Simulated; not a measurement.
BN under a change: Li interstitial (started 2.04 Å from the nearest host atom)

Start from a 28-atom supercell of BN in the h-BN type structure (space group P6_3/mmc, No. 194; a = 2.500 Å, c = 6.413 Å; layered, stacked along the Cartesian z axis) at its relaxed geometry.

One thing is altered: one Li atom is added in an open site, starting 2.04 Å from the nearest host atom, atoms relaxed at fixed cell, starting from a slightly rattled geometry.

Method: Kohn–Sham DFT with the PBEsol-D3(BJ) functional, run with PAW and 420 eV plane waves, no spin-orbit coupling, earlier PAW set. Settings: 5×4×4 k-points, 0.01 eV Fermi–Dirac smearing.

| quantity | base | changed | shift |
|---|---|---|---|
| pressure | 0.0 GPa | 2.1 GPa | +2.1 GPa |
| gap of the supercell | 4.07 eV | zero | – |
| largest displacement of a host atom from its site in the perfect cell | – | 0.49 Å | – |
| final site of the added atom | – | 4 N at 1.98–2.18 Å | – |

Cost of the whole job for the changed cell (relaxation, final SCF and bands): about 26 core-minutes (a rough figure).

The cell is small, so the values are those of an ordered compound at a high defect concentration; dilute-limit values will differ. A case with no gap was solved on a k-mesh chosen for an insulator, which is coarse for it. Starting moments died away, wholly or in part, for Li interstitial (started 2.04 Å from the nearest host atom); another magnetic solution may exist. The defect cell is spin-polarised and ends with 0.0 μB. During the relaxation the BN layers slid sideways over each other as whole sheets, so the stacking is no longer that of the perfect cell, and most of the largest displacement is this slide rather than a local distortion around Li.
